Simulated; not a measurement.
**Ru, response to strain**

Base system: Ru in the hcp (Mg type) structure (space group P6_3/mmc, No. 194; a = 2.6914 Å, c = 4.2489 Å; relaxed with 0.1 eV smearing). Axes: x lies along a and z along c of the hexagonal cell.

Strains are applied to the cell and any free atomic positions relax.

All numbers come from PBEsol (PAW; 420 eV plane waves; no SOC).

Candidates:
(a) uniaxial strain ε_zz = +1.00 %
(b) uniaxial strain ε_zz = +2.50 %
(c) uniaxial strain ε_zz = +0.50 %
(d) uniaxial strain ε_zz = −1.50 %
(e) uniaxial strain ε_zz = +2.00 %

Notes on the quantities. energy relative to the base: free energy F.

**Question.** Order them by energy relative to the base, lowest first.

**Answer.** (c) uniaxial strain ε_zz = +0.50 % (+0.7 meV/atom), (a) uniaxial strain ε_zz = +1.00 % (+2.9 meV/atom), (d) uniaxial strain ε_zz = −1.50 % (+6.9 meV/atom), (e) uniaxial strain ε_zz = +2.00 % (+11 meV/atom), (b) uniaxial strain ε_zz = +2.50 % (+17 meV/atom)

Whether these cells are dynamically stable was not tested. The final runs are not spin-polarised.
